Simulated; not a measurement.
Start from CdSiP2 in the chalcopyrite structure (space group I-42d, No. 122; a = 5.724 Å, c = 10.582 Å). Axes: x, y, z lie along a, b, c of the conventional cell.

(Cell as relaxed with PBE.)

Levels (PAW): PBE (420 eV, without spin-orbit coupling); PBEsol (420 eV, spin-orbit coupling left out).

Each level relaxes its own structure.

| base | PBE | PBEsol |
|---|---|---|
| volume per atom | 21.67 Å³ | 20.91 Å³ |
| lattice parameter a | 10.817 bohr | 10.666 bohr |
| band gap | 1.42 eV | 1.24 eV |

Modification: uniaxial strain ε_xx = −1.40 %, all other strain components held at zero; the atoms relax in the strained cell.

| quantity | PBE | PBEsol |
|---|---|---|
| pressure (mean of the normal stresses, compression positive) | 1.09 GPa | 1.22 GPa |
| shortest interatomic distance | 4.275 bohr | 4.241 bohr |
| band gap | 1.43 eV | 1.25 eV |

PBE's pressure lies 0.13 GPa below PBEsol's; PBE's shortest interatomic distance lies 0.0346 bohr above PBEsol's (0.8 %); PBE's band gap lies 0.18 eV above PBEsol's. Neither level is exact; PBEsol is the comparison here, not a measurement.

Gaps are read on the SCF mesh and a high-symmetry path. Stability against distortions was not tested.
